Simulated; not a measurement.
A working input for the (110) slab of AlN (cut from a parent of space group no. 186; 20 atoms in the cell) (DFT, PBE, plane waves, PAW files):

Input:
```yaml
# AlN
crystal:
  lattice:
    - [4.947224, 0.000000, 0.000000]
    - [0.000000, 5.343555, 0.000000]
    - [0.000000, 0.000000, 20.257200]
  atoms:
    - { symbol: Al, position: [0.500710, 0.083333, 0.345556] }
    - { symbol: Al, position: [0.000710, 0.750000, 0.345556] }
    - { symbol: Al, position: [0.500710, 0.583333, 0.422778] }
    - { symbol: Al, position: [0.000710, 0.250000, 0.422778] }
    - { symbol: Al, position: [0.500710, 0.083333, 0.500000] }
    - { symbol: Al, position: [0.000710, 0.750000, 0.500000] }
    - { symbol: Al, position: [0.500710, 0.583333, 0.577222] }
    - { symbol: Al, position: [0.000710, 0.250000, 0.577222] }
    - { symbol: Al, position: [0.500710, 0.083333, 0.654444] }
    - { symbol: Al, position: [0.000710, 0.750000, 0.654444] }
    - { symbol: N, position: [0.119290, 0.083333, 0.345556] }
    - { symbol: N, position: [0.619290, 0.750000, 0.345556] }
    - { symbol: N, position: [0.119290, 0.583333, 0.422778] }
    - { symbol: N, position: [0.619290, 0.250000, 0.422778] }
    - { symbol: N, position: [0.119290, 0.083333, 0.500000] }
    - { symbol: N, position: [0.619290, 0.750000, 0.500000] }
    - { symbol: N, position: [0.119290, 0.583333, 0.577222] }
    - { symbol: N, position: [0.619290, 0.250000, 0.577222] }
    - { symbol: N, position: [0.119290, 0.083333, 0.654444] }
    - { symbol: N, position: [0.619290, 0.750000, 0.654444] }
kpoints:
  mp_grid: { grid: [4, 3, 1] }
hamiltonian:
  xc: pbe
  pseudopotentials: { paw: { folder: ./paw }, kind: paw }
scf:
  occupations: { method: cold, width: 0.1 }
output:
  forces: true
  eigenvalues: true
  stress: true
```

The run converged in 11 iterations: free energy E − TS (on the zero of these files) -9233.7007 eV; top of the valence band (on the code's own zero) -0.09 eV; gap on the k-point mesh 1.83 eV; pressure averaged over the cell with its vacuum -0.71 GPa; largest force (vector length) 2.193 eV/Å. Each of these slips is then made, one at a time:

(1)
```diff
-  mp_grid: { grid: [4, 3, 1] }
+  mp_grid: { grid: [4, 3, 1], shift: [1, 1, 0] }
```

(2)
too little vacuum: the third lattice vector is cut from 20.2572 to 8.7572 Å, with the slab itself (its atoms' distances in Å) unchanged

**Question.** Predict the outcome of each change.

**Answer.** 
(1) A mesh shift typed as a flag of 1. The program stopped before any SCF iteration.
```
Error: invalid value for `kpoints.mp_grid.shift`: each number counts steps of the mesh from Γ, half a step is 0.5 and a whole step moves no point: type 0.5 for a flag of 1, and leave whole steps out of any other number: each must be finite and in (-1, 1); got [1, 1, 0]
```

(2) Too little vacuum between periodic images. The run converged in 13 iterations without an error; against the sound input the free energy goes up by 166 meV/atom, the largest force goes from 2.193 to 2.236 eV/Å and no clean gap remains on the mesh (levels overlap or are partly filled), against 1.83 eV before.

The starting cell comes from a database of computed structures (which also holds hypothetical and non-ambient phases and stackings), without a prior relaxation at this level. The slab is cut from that crystal, and its faces are unrelaxed. Its lattice was rescaled in the plane by a random factor within 2.5 % of one. Spin polarisation is off, though cut faces can carry moments; a gap of a slab can lie between surface states. In the base run, forces exceed 1 eV/Å.

Left out of this page: 3 runs of the series outside the window shown, repeating another row's setting, or not comparable; 1 run of the series stopped by limits of time or memory.
